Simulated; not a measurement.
Band offsets of InP less GaAs at a (001) junction, both in the zinc blende type on the lattice of InP strained by +1 %, plain interfaces, from a 6/6 superlattice relaxed at PBE. Every level ran on that geometry; hybrids on coarser meshes.

Methods: PBE (plane waves to 420 eV, PAW); HSE06 (plane waves to 420 eV, PAW); HSE06 with spin-orbit coupling (plane waves to 420 eV, PAW). Geometries and values that name no level are of the first. Values not marked SOC have no spin–orbit coupling; PBE gaps are too small against experiment. Its k-point mesh 7×7×1, Fermi–Dirac width 0.01 eV. HSE06 ran on meshes of its own (5×5×4, 4×4×1, 4×4×3); its edges and gaps are taken over the mesh and over extra points off it, mostly where PBE has its edges.

```tsv
level	valence offset (eV)	conduction offset (eV)	alignment
HSE06	-0.48	+0.35	–
HSE06+SOC	-0.51	+0.35	type I
```

**Question.** Why is there no PBE row?

**Answer.** PBE closes the gap, or all but closes it, in a layer or in the superlattice, so band counts don't tell its edges and its line-up can't be trusted.
